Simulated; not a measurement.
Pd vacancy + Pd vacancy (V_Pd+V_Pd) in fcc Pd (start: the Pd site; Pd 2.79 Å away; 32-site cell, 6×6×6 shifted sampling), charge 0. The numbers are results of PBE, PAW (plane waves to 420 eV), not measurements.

```
Quantity                                                   Value
-----------------------------------------------  ---------------
total energy of the defect cell                  -209183.0687 eV
total energy of the perfect cell                 -223131.2135 eV
μ(Pd) in fcc Pd, atoms added −2                    -6972.8469 eV
Δμ(Pd), host crystal and elements as references         0.000 eV
```

**Question.** Work out the formation energy.

**Answer.** E_f = E(defect) − E(perfect) − Σ n μ = 13948.145 − (13945.694) = 2.45 eV.
